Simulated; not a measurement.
## Worked sum: formation energy of ZnS (wurtzite, P6₃mc) from the elements

Consider the formation energy of ZnS (wurtzite, P6₃mc) from the elements. Reaction: S (Fddd) + Zn (hcp) → ZnS (wurtzite). A negative value means that the right-hand side lies lower. The value is per atom of the solid.

ZnS (wurtzite, P6₃mc), 4 atoms in the cell. Conventional cell: a = 3.7948 Å, b = 3.7948 Å, c = 6.2346 Å, α = 90.00°, β = 90.00°, γ = 120.00°.

Method: PAW, neutral cells at 0 K with nuclei at rest, on structures from PBE+D3(BJ). The program runs with its default PAW set. Other levels take these structures. The lattices are those relaxed with PBE+D3(BJ), so at other levels the solids can be strained, which adds to the spread. Larger cells are relaxed from a start prepared with the learned potential CHGNet, on a coarser mesh till forces fall under 0.03 eV/Å, which some starts already meet.

Total energies of the cells in eV, at zero smearing width. They compare only within one column; the weights balance every element.

```json
[
 {"cell": "ZnS (wurtzite)", "atoms": "4", "weight": "+16", "r2SCAN+D4": "-8467.35647", "LDA": "-8234.82723"},
 {"cell": "S (Fddd)", "atoms": "32", "weight": "−1", "r2SCAN+D4": "-28989.14945", "LDA": "-27823.41661"},
 {"cell": "Zn (hcp)", "atoms": "2", "weight": "−16", "r2SCAN+D4": "-6651.58269", "LDA": "-6492.49100"}
]
```

r2SCAN+D4: 16 × (-8467.35647) − (-28989.14945) − 16 × (-6651.58269) = -63.231 eV; dividing by 64 atoms gives -0.99 eV/atom.

LDA: 16 × (-8234.82723) − (-27823.41661) − 16 × (-6492.49100) = -53.963 eV; dividing by 64 atoms gives -0.84 eV/atom.

What follows from the r2SCAN+D4 value: A formula unit of ZnS has 2 atoms, so it forms with -0.9880 × 2 = -1.976 eV, or -190.7 kJ/mol at 96.485 kJ/mol per eV.
